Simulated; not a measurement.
By hand: adsorption energy of H2O on slab B, per molecule

Subject: the adsorption energy of H2O on slab B, per molecule. Reaction: cell B + H2O (gas) → cell A. Negative: the products are lower in energy.

A: a slab of CaF2 (fluorite, Fm-3m) cut along (111), 51 atoms, hexagonal cell of 7.74 Å (51.8 Å²), symmetry Cm within 0.02 Å, 14.1 Å thick under 15 Å of vacuum, in-plane vectors held at the crystal's; planes from bottom to top: F4 | Ca4 | F4 × 2 | Ca4 | F4 × 2 | Ca4 | F4 × 2 | Ca4 | F4 | H | O | H, its two faces unlike (dipole correction applied); added, foreign or displaced atoms, above the top plane: H2O with one H pointing down to the top F plane and no O–Ca bond (nearest O···Ca 3.47 Å); against B it holds H2O more, on a cell with four atoms a plane. Spin state of A with PBE: run without spin.

B: a slab of CaF2 (fluorite, Fm-3m) cut along (111), 48 atoms, hexagonal cell of 7.74 Å (51.8 Å²), symmetry P-3m1 within 0.02 Å, 11.1 Å thick under 16 Å of vacuum, in-plane vectors held at the crystal's; planes from bottom to top: (F4 | Ca4 | F4) × 4; all atoms within 0.5 Å of the crystal's sites, so no reconstruction; spin state with PBE: run without spin.

The program with PAW potentials; structures come from PBE+D3(BJ) relaxations, nuclei static, no net charge. The program runs with its default PAW set. Other levels take these structures. The lattices are those relaxed with PBE+D3(BJ), so at other levels the solids can be strained, which adds to the spread. Larger cells are relaxed from a start prepared with the learned potential CHGNet, on a coarser mesh till forces fall under 0.03 eV/Å, which some starts already meet. The water isn't bound through O to a surface Ca, a position that may lie lower, so the value belongs to this position only. Dispersion adds to the attraction but isn't all of it: PBEsol, run without a dispersion term, binds the molecule too. Cell A has symmetry Cm within 0.02 Å and got no random move, so less symmetric positions, which may lie lower, weren't tried.

Total energies of the cells in eV, at zero smearing width. They compare only within one column; the weights balance every element.

| cell | atoms | weight | r2SCAN+D4 | PBEsol |
|---|---|---|---|---|
| A: CaF2(111) slab with H2O | 51 | +1 | -55768.80246 | -55003.59772 |
| B: CaF2(111) slab | 48 | −1 | -55168.11161 | -54411.17347 |
| H2O (gas) | 3 | −1 | -600.36588 | -592.13597 |

r2SCAN+D4: (-55768.80246) − (-55168.11161) − (-600.36588) = -0.325 eV.

PBEsol: (-55003.59772) − (-54411.17347) − (-592.13597) = -0.288 eV.

What follows from the r2SCAN+D4 value: Per mole of the reaction as written, -0.325 eV × 96.485 = -31.4 kJ.

If desorption has no barrier beyond this energy and an assumed prefactor of 10^13 s⁻¹, the residence time 10^-13 s × exp(0.32 eV/k_BT) is 2.4×10^-8 s at 300 K and 4.9×10^-11 s at 600 K.
